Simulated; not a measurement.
A 96-atom cell of Mn on the Si site in 2H silicon carbide, charge 0, off equilibrium (a step of a relaxation). All values below come from PBE, PAW (plane waves to 420 eV). 2×2×2 shifted k-points, spin-polarised from a moment of 3 μB. The relaxation began from the geometry relaxed at the charge before, with small random moves. Other starts of this defect can end lower.

```
96
Lattice="9.277 0.000 0.000 0.000 10.712 0.000 0.000 0.000 10.148" Properties=species:S:1:pos:R:3 pbc="T T T"
Mn    -0.135     1.855    -0.043
Si     0.018     3.581     2.523
Si     1.561     0.885     2.536
Si     1.591     4.504     0.008
C      0.018     1.784     1.928
C      0.008     3.571     4.439
C      1.547     0.892     4.448
C      1.569     4.475     1.910
Si    -0.001     1.788     5.070
Si     0.021     3.595     7.605
Si     1.529     0.901     7.614
Si     1.557     4.467     5.065
C     -0.012     1.793     6.989
C      0.086     3.707     9.484
C      1.468     0.928     9.545
C      1.567     4.471     6.967
Si     0.009     7.133    -0.001
Si     0.000     8.918     2.538
Si     1.557     6.253     2.538
Si     1.514     9.825     0.006
C      0.007     7.138     1.905
C      0.002     8.923     4.443
C      1.553     6.252     4.442
C      1.545     9.813     1.909
Si     0.005     7.138     5.072
Si    -0.005     8.917     7.606
Si     1.557     6.254     7.612
Si     1.544     9.816     5.076
C      0.006     7.137     6.977
C     -0.008     8.908     9.515
C      1.576     6.281     9.518
C      1.537     9.824     6.987
Si     3.066     1.806     0.012
Si     3.105     3.574     2.537
Si     4.645     0.889     2.535
Si     4.659     4.458    -0.002
C      3.100     1.787     1.909
C      3.101     3.569     4.443
C      4.639     0.890     4.443
C      4.652     4.460     1.906
Si     3.095     1.786     5.075
Si     3.103     3.576     7.611
Si     4.630     0.892     7.611
Si     4.647     4.461     5.072
C      3.083     1.788     6.988
C      3.111     3.580     9.518
C      4.608     0.895     9.518
C      4.650     4.459     6.979
Si     3.105     7.158     0.001
Si     3.094     8.926     2.539
Si     4.644     6.245     2.536
Si     4.631     9.819     0.000
C      3.101     7.145     1.907
C      3.093     8.928     4.446
C      4.642     6.245     4.443
C      4.638     9.819     1.907
Si     3.099     7.142     5.074
Si     3.089     8.930     7.612
Si     4.643     6.245     7.610
Si     4.639     9.817     5.074
C      3.099     7.146     6.980
C      3.080     8.947     9.519
C      4.641     6.239     9.516
C      4.635     9.819     6.981
Si     6.186     1.763    -0.008
Si     6.198     3.568     2.532
Si     7.734     0.878     2.522
Si     7.766     4.467    -0.012
C      6.191     1.777     1.901
C      6.193     3.567     4.439
C      7.734     0.889     4.437
C      7.745     4.463     1.901
Si     6.186     1.782     5.067
Si     6.196     3.565     7.608
Si     7.711     0.866     7.598
Si     7.737     4.464     5.068
C      6.179     1.780     6.976
C      6.213     3.557     9.512
C      7.644     0.751     9.474
C      7.737     4.465     6.976
Si     6.179     7.123     0.002
Si     6.181     8.919     2.537
Si     7.737     6.245     2.535
Si     7.711     9.764     0.004
C      6.188     7.135     1.907
C      6.181     8.921     4.441
C      7.736     6.247     4.441
C      7.728     9.802     1.909
Si     6.187     7.137     5.072
Si     6.178     8.915     7.611
Si     7.733     6.248     7.609
Si     7.729     9.809     5.063
C      6.185     7.136     6.977
C      6.159     8.889     9.516
C      7.733     6.252     9.514
C      7.727     9.800     6.963
```

**Question.** Which atoms (counted from 1) feel the largest forces, and how much energy is released by the end of this relaxation?

**Answer.** 
```csv
atom,Fx,Fy,Fz,size (eV/Å)
C15,1.03,-0.49,-0.34,1.19
C79,-0.18,0.83,0.28,0.89
C14,-0.69,-0.35,0.22,0.81
Mn1,0.65,-0.33,-0.02,0.73
C5,-0.37,0.15,-0.13,0.42
```
Relaxation lowers the energy by 0.19 eV.
